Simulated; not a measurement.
Cell and atoms of liquid or glassy (it is in mid-quench) Si40O20: The frame is taken from the quench, at a set temperature of 2320 K (mean kinetic temperature of the ramp that ends there 2559 K), run with the CHGNet potential and a short-range wall. O atoms were pushed apart under 1.9 Å during the dynamics, to hinder bonds among them. The volume is set by the preparation, not predicted. It is a model cell: composition and starting density were chosen by hand, and all elements were melted together. Formal charges leave 120 electrons over. Levels lie close to the Fermi energy in this frame, and no moments were tried. The stretch lasted under a few ps.

```xyz
60
Lattice="10.3576 0.0000 0.0000 0.0000 10.3576 0.0000 0.0000 0.0000 10.3576" Properties=species:S:1:pos:R:3 pbc="T T T"
Si     6.5341     7.0334     3.8423
Si     1.3443     9.4485     8.4630
Si     3.9292     0.1976     0.2913
Si     2.2805     4.1940     0.1799
Si     6.8863     4.2929     4.1340
Si     8.2742     8.0051     3.7347
Si     9.6273     0.7934     3.2114
Si     9.8131     0.1375     6.4248
Si     0.6035     7.4748     0.9054
Si     0.8491     3.9811     6.3904
Si     0.0141     2.9793     1.8698
Si     8.2756     1.2273     8.1163
Si     3.1150     4.7932     4.3837
Si     4.1147     3.3216     8.4606
Si     8.3498     7.0008     8.2662
Si     5.1647     6.0879     1.1803
Si     8.5426     9.1987     8.8926
Si     3.2066     8.3165     9.4360
Si     3.1548     6.4635     7.7587
Si     7.3419     7.9802     5.8201
Si     8.0333     6.6997     0.6446
Si     2.1936     9.6410     5.4561
Si    10.0377     1.3625     9.4170
Si     1.8688     1.3507     7.8553
Si     7.7722     4.8610     8.5897
Si     1.8834     1.4441     5.2869
Si     3.9368     3.8517     1.7145
Si     4.6839     1.3241     5.2033
Si     1.5543     1.4736     2.7926
Si     1.6965    10.2282     1.0210
Si     4.0834     8.9936     2.7402
Si     2.6233     7.4193     5.5899
Si     9.9109     6.8808     5.6114
Si     2.9585     7.5569     1.2409
Si     7.9486     2.7870     6.6274
Si     0.2573     4.8126     3.0444
Si     5.9639     3.4251     0.0514
Si     4.9652     3.4130     6.3455
Si     6.3437     9.5263     7.0044
Si     6.1331     0.9225     2.5145
O      1.7851     6.7366     6.7783
O      9.4109     0.9163     4.8948
O      5.2090     0.2411     6.3184
O      5.0874     0.0061     1.4042
O      7.5310     3.7967     5.6010
O      5.3896     8.1008     4.6978
O      4.8283     1.1221     3.5543
O      5.9711     5.4867     4.3444
O      0.7626     3.9486     0.7636
O      8.1781     7.9689     1.5903
O      3.1085     2.0885     8.8910
O      1.5379     4.6510     5.0233
O      0.8335     6.4690     2.4607
O      9.4843     2.4611     0.3555
O      9.7931     5.6187     4.4771
O      5.3849     2.8000     9.1854
O      4.4240     4.7690     5.6656
O      6.6473     2.4714     1.3321
O      6.0439     6.7386     2.4651
O      4.2612     9.6947     9.2665
```

The numbers are results of PBE, scalar-relativistic without spin-orbit coupling (plane waves to 420 eV, PAW), not measurements. Sampling: the zone centre alone; Fermi-Dirac width 0.1 eV; no spin polarisation. One k-point is coarse where levels lie close to the Fermi energy, as here: forces can move by some tenths of an eV/Å on a denser mesh.

### Question
What static pressure (without the ions' kinetic part) does the frame have on this sampling and cutoff?

### Answer
2.27 GPa

### Question
Give the forces on the atoms.

### Answer

| atom | Fx | Fy | Fz |
|---|---|---|---|
| Si1 | -5.98 | -1.04 | 6.02 |
| Si2 | -0.89 | 0.07 | -0.38 |
| Si3 | -1.50 | 0.55 | -1.07 |
| Si4 | 0.08 | 1.29 | -0.78 |
| Si5 | 2.65 | -3.95 | -2.37 |
| Si6 | 5.88 | 3.56 | -1.61 |
| Si7 | -1.02 | -0.34 | 0.81 |
| Si8 | 0.38 | 0.15 | -0.74 |
| Si9 | 0.28 | -1.09 | 1.28 |
| Si10 | -0.25 | -0.99 | 0.83 |
| Si11 | -2.30 | -2.61 | -2.29 |
| Si12 | -1.71 | -1.59 | -0.92 |
| Si13 | 1.43 | 1.30 | 0.27 |
| Si14 | -3.99 | 1.88 | -1.79 |
| Si15 | 0.09 | 0.20 | -1.38 |
| Si16 | -0.03 | -0.03 | -0.24 |
| Si17 | 0.44 | 0.50 | 0.07 |
| Si18 | 0.34 | -0.21 | -1.13 |
| Si19 | 1.14 | -0.07 | 1.21 |
| Si20 | 0.53 | -0.15 | 1.23 |
| Si21 | 0.37 | 0.11 | -1.02 |
| Si22 | -0.25 | -1.13 | 0.29 |
| Si23 | 1.25 | 1.88 | 2.96 |
| Si24 | -0.32 | 0.59 | 0.97 |
| Si25 | -0.74 | -1.71 | 0.70 |
| Si26 | 0.68 | 1.88 | -0.12 |
| Si27 | 0.49 | 0.44 | 0.85 |
| Si28 | -1.58 | 0.91 | -0.05 |
| Si29 | 0.72 | -0.09 | 0.47 |
| Si30 | 0.17 | -0.92 | -0.18 |
| Si31 | -0.45 | 0.40 | 1.21 |
| Si32 | 2.31 | 0.40 | -2.87 |
| Si33 | -0.91 | 0.04 | -0.92 |
| Si34 | 0.58 | -0.26 | -0.37 |
| Si35 | 1.25 | -1.09 | 4.09 |
| Si36 | 0.31 | 6.17 | 2.54 |
| Si37 | 4.21 | 2.67 | 7.81 |
| Si38 | 0.12 | -1.47 | 0.33 |
| Si39 | -0.67 | 1.87 | 1.37 |
| Si40 | 1.80 | 1.09 | -1.58 |
| O41 | -2.30 | -1.40 | 2.42 |
| O42 | -0.28 | -0.44 | 0.05 |
| O43 | 0.69 | -0.58 | -0.10 |
| O44 | 1.57 | -0.07 | 0.59 |
| O45 | -0.66 | 3.66 | -3.89 |
| O46 | 1.95 | -1.29 | -0.98 |
| O47 | 0.14 | 0.53 | 1.37 |
| O48 | 0.15 | 3.49 | 1.15 |
| O49 | 1.96 | 1.74 | -1.18 |
| O50 | 0.53 | 0.18 | 1.35 |
| O51 | -1.68 | -1.74 | -0.85 |
| O52 | 1.06 | -1.07 | 0.05 |
| O53 | -1.69 | -1.96 | -0.70 |
| O54 | 0.57 | -2.51 | -0.25 |
| O55 | -0.31 | -0.83 | -0.89 |
| O56 | 1.26 | -4.27 | -2.62 |
| O57 | -3.22 | -0.48 | -0.61 |
| O58 | -1.71 | -0.68 | -0.94 |
| O59 | -3.32 | -0.95 | -7.73 |
| O60 | 0.34 | -0.54 | 0.23 |
(forces in eV/Å)
